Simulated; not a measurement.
Start of a relaxation of bcc V (1 1 1) on zinc-blende GaAs (1 1 1) (film strained to the substrate, started from cuts of the bulks and a machine-learned relaxation; slabs As4Ga4 and V12, which can lie off the formulas), prepared with a machine-learned potential:

```yaml
crystal:
  lattice:
    - [4.06279, 0.00000, 0.05541]
    - [2.03139, 3.51848, -0.03328]
    - [-0.15866, 0.42021, 24.04042]
  atoms:
    - { symbol: As, position: [0.69087, 0.93675, 0.06628] }
    - { symbol: As, position: [0.85362, 0.40203, 0.20425] }
    - { symbol: As, position: [0.16289, 0.74783, 0.34428] }
    - { symbol: As, position: [0.71221, 0.94285, 0.52221] }
    - { symbol: Ga, position: [0.36030, 0.60421, 0.01358] }
    - { symbol: Ga, position: [0.51689, 0.07134, 0.16793] }
    - { symbol: Ga, position: [0.83301, 0.41406, 0.30657] }
    - { symbol: Ga, position: [0.25972, 0.69093, 0.44383] }
    - { symbol: V, position: [0.04588, 0.27745, 0.58697] }
    - { symbol: V, position: [0.37816, 0.60959, 0.55525] }
    - { symbol: V, position: [0.37600, 0.61385, 0.66687] }
    - { symbol: V, position: [0.71144, 0.94592, 0.62887] }
    - { symbol: V, position: [0.70395, 0.94789, 0.74256] }
    - { symbol: V, position: [0.04031, 0.28104, 0.70373] }
    - { symbol: V, position: [0.03232, 0.27987, 0.81917] }
    - { symbol: V, position: [0.36780, 0.61418, 0.78086] }
    - { symbol: V, position: [0.36219, 0.61005, 0.89660] }
    - { symbol: V, position: [0.69730, 0.94489, 0.85599] }
    - { symbol: V, position: [0.69323, 0.94044, 0.96571] }
    - { symbol: V, position: [0.02751, 0.27527, 0.93515] }
```

These are PBE (plane waves to 420 eV, PAW) values and carry that method's errors. Scalar-relativistic, without spin–orbit coupling; the runs are not spin-polarised. Its k-point mesh 9×9×1, Fermi–Dirac width 0.05 eV.

Held fixed: cell quantities a, b, gamma; free forces relaxed under 0.04 eV/Å.

What does it relax into, and how much energy is released?

The energy falls by 0.257 eV, and the end has space group P1.

```yaml
crystal:
  lattice:
    - [4.06292, -0.00019, 0.04471]
    - [2.03151, 3.51832, -0.04235]
    - [-0.21869, 0.39059, 23.79978]
  atoms:
    - { symbol: As, position: [0.65395, 0.97725, 0.06720] }
    - { symbol: As, position: [0.98066, 0.31537, 0.20492] }
    - { symbol: As, position: [0.31221, 0.65008, 0.34534] }
    - { symbol: As, position: [0.66630, 0.96799, 0.51735] }
    - { symbol: Ga, position: [0.32175, 0.64314, 0.01563] }
    - { symbol: Ga, position: [0.64783, 0.98159, 0.17065] }
    - { symbol: Ga, position: [0.97895, 0.31663, 0.30952] }
    - { symbol: Ga, position: [0.32751, 0.63868, 0.44921] }
    - { symbol: V, position: [0.99885, 0.30193, 0.58506] }
    - { symbol: V, position: [0.33264, 0.63484, 0.55391] }
    - { symbol: V, position: [0.33094, 0.63622, 0.66552] }
    - { symbol: V, position: [0.66503, 0.96895, 0.62584] }
    - { symbol: V, position: [0.66237, 0.97091, 0.74065] }
    - { symbol: V, position: [0.99677, 0.30347, 0.70211] }
    - { symbol: V, position: [0.99313, 0.30599, 0.81935] }
    - { symbol: V, position: [0.32776, 0.63850, 0.78123] }
    - { symbol: V, position: [0.32418, 0.64109, 0.89919] }
    - { symbol: V, position: [0.65874, 0.97344, 0.85567] }
    - { symbol: V, position: [0.65596, 0.97583, 0.96464] }
    - { symbol: V, position: [0.99011, 0.30854, 0.93364] }
```
